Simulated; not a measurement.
# zincblende GaN (F-43m), biaxial stress in the (001) plane: does the functional matter?

```yaml
crystal:
  lattice:
    - [0.00000, 2.24906, 2.24906]
    - [2.24906, 0.00000, 2.24906]
    - [2.24906, 2.24906, 0.00000]
  atoms:
    - { symbol: Ga, position: [0.00000, 0.00000, 0.00000] }
    - { symbol: N, position: [0.25000, 0.25000, 0.25000] }
```

One set of cells (cell and atoms relaxed with PBEsol, then loaded; compression positive), bands by the program at 2 levels. SOC is spin-orbit coupling.

```tsv
Level	gap at -16.00 GPa (eV)	gap unloaded (eV)	gap at 4.00 GPa (eV)
PBE+SOC	0.941	1.752	1.789
r2SCAN+SOC	1.337	2.166	2.208
```

Q: Do the levels agree better on the gap or on its shift under load?

A: Loaded minus unloaded: PBE+SOC -0.811 and 0.037 eV; r2SCAN+SOC -0.829 and 0.042 eV. The unloaded gaps spread over 0.414 eV and the shifts over 0.018 eV, so the levels agree better on the shift. Adding the shifts of PBE+SOC to the unloaded gap of r2SCAN+SOC gives 1.355 and 2.203 eV, against 1.337 and 2.208 eV computed.

 Gaps are resolved to about 0.01 eV; the mean electron masses of the levels agree within half at each load. Every relaxation keeps the zincblende phase, so a transition, a distortion that breaks the symmetry or fracture can't show.

GaN (F-43m) is not the form stable at room temperature and pressure; it is a metastable, high-pressure, high- or low-temperature or hypothetical form.
